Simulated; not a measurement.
Take Ag in the fcc (Cu type) structure (space group Fm-3m, No. 225; relaxed with 0.1 eV smearing) as the base.

```xyz
1
Lattice="0.0000 2.0004 2.0004 2.0004 0.0000 2.0004 2.0004 2.0004 0.0000" Properties=species:S:1:pos:R:3 pbc="T T T"
Ag     0.0000     0.0000     0.0000
```

Cartesian axes are those of the cell as printed.

The values are results of DFT with LDA, PAW potentials and a 420 eV plane-wave cutoff, no spin-orbit coupling, not measurements.

Before the change:

| Quantity | Value |
|---|---|
| Shortest interatomic distance | 2.829 Å |

Now apply this change: tensor shear ε_xy = +1.14 % (engineering shear γ = 0.0228); the atoms relax in the strained cell.

Question: What does the calculation give for the shortest interatomic distance after the change?

Answer: The shortest interatomic distance falls by 0.032 Å (2.829 Å → 2.797 Å).

Question: What happens to the energy relative to the base?

Answer: The energy rises by 1.6 meV/atom.

Question: Estimate the effect on the stress.

Answer: The stress (xx, yy, zz, yz, xz, xy; compression positive) amounts to (0.1, 0.1, 0.0, 0.0, 0.0, -1.4) GPa.

Whether these cells are dynamically stable was not tested.
